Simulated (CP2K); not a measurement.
Worked example: self-consistent single point of a (001) slab of YSF (cut from a parent of space group no. 129; 6 atoms in the cell) in CP2K.

Method of the run: CP2K 2026.2 with PBEsol, GPW, DZVP-MOLOPT-SR-GTH basis, GTH-PBE potentials (GTH_POTENTIALS).

The change in words: vacuum of 6 angstrom (first run: 14 Å); SURFACE_DIPOLE_CORRECTION: default → T. Reference geometry:
```
CELL_PARAMETERS angstrom
      3.79185     0.00000     0.00000
      0.00000     3.79185     0.00000
      0.00000     0.00000    18.86339
ATOMIC_POSITIONS crystal
  Y  0.00000 0.50000 0.58265
  Y  0.50000 0.00000 0.41735
  S  0.00000 0.50000 0.37109
  S  0.50000 0.00000 0.62891
  F  0.00000 0.00000 0.50000
  F  0.50000 0.50000 0.50000
```

Reference input (self-consistent single point, DFT PBEsol, GPW, DZVP-MOLOPT-SR-GTH basis, GTH-PBE potentials (GTH_POTENTIALS)): CUTOFF = 550 Ry; REL_CUTOFF = 50 Ry; SMEAR/METHOD = FERMI_DIRAC; ELECTRONIC_TEMPERATURE = 580.23 K; KPOINTS/SCHEME = MONKHORST-PACK 3 3 1; XC_FUNCTIONAL = PBE:PBESOL; Y/BASIS_SET = DZVP-MOLOPT-SR-GTH-q11; Y/POTENTIAL = GTH-PBE-q11; S/BASIS_SET = DZVP-MOLOPT-SR-GTH-q6; S/POTENTIAL = GTH-PBE-q6; F/BASIS_SET = DZVP-MOLOPT-SR-GTH-q7; F/POTENTIAL = GTH-PBE-q7. This run's input differs from it in these lines:

```diff
@@ -11,2 +11,4 @@
     POTENTIAL_FILE_NAME GTH_POTENTIALS
+    SURFACE_DIPOLE_CORRECTION T
+    SURF_DIP_DIR Z
     &QS
@@ -66,3 +68,3 @@
     &CELL
-      ABC 3.79185500 3.79185500 18.86339400
+      ABC 3.79185500 3.79185500 10.86339800
       ALPHA_BETA_GAMMA 90.00000000 90.00000000 90.00000000
@@ -71,8 +73,8 @@
     &COORD
-      Y        0.00000000     1.89592750    10.99069992
-      Y        1.89592750     0.00000000     7.87269408
-      S        0.00000000     1.89592750     6.99999802
-      S        1.89592750     0.00000000    11.86339598
-      F        0.00000000     0.00000000     9.43169700
-      F        1.89592750     1.89592750     9.43169700
+      Y        0.00000000     1.89592750     6.99070525
+      Y        1.89592750     0.00000000     3.87269275
+      S        0.00000000     1.89592750     3.00000340
+      S        1.89592750     0.00000000     7.86339460
+      F        0.00000000     0.00000000     5.43169900
+      F        1.89592750     1.89592750     5.43169900
     &END COORD
```

The program printed (abridged):

```
 SCF WAVEFUNCTION OPTIMIZATION

  Step     Update method      Time    Convergence         Total energy    Change

 *******************************************************************************
 *   ___                                                                       *
 *  /   \                                                                      *
 * [ABORT]                                                                     *
 *  \___/       Dipole correction needs more vacuum space above the surface    *
 *    |                                                                        *
   [... lines left out ...]
 * / \                                                    surface_dipole.F:207 *
 *******************************************************************************

 ===== Routine Calling Stack =====

            9 calc_dipsurf_potential
            8 qs_ks_build_kohn_sham_matrix
            7 rebuild_ks_matrix
            6 qs_ks_update_qs_env
            5 scf_env_do_scf_inner_loop
            4 scf_env_do_scf
            3 qs_energies
            2 qs_forces
            1 CP2K
Abort(1) on node 0 (rank 0 in comm 0): application called MPI_Abort(MPI_COMM_WORLD, 1) - process 0
```

The program stopped with an error. 

The starting cell comes from a database of computed structures (which also holds hypothetical and non-ambient phases and stackings), without a prior relaxation at this level. The slab is cut from that crystal, and its faces are unrelaxed. Its lattice was rescaled by up to half a per cent. Values carry the incompleteness of an atom-centred basis. The potentials were made for another functional than the one used.
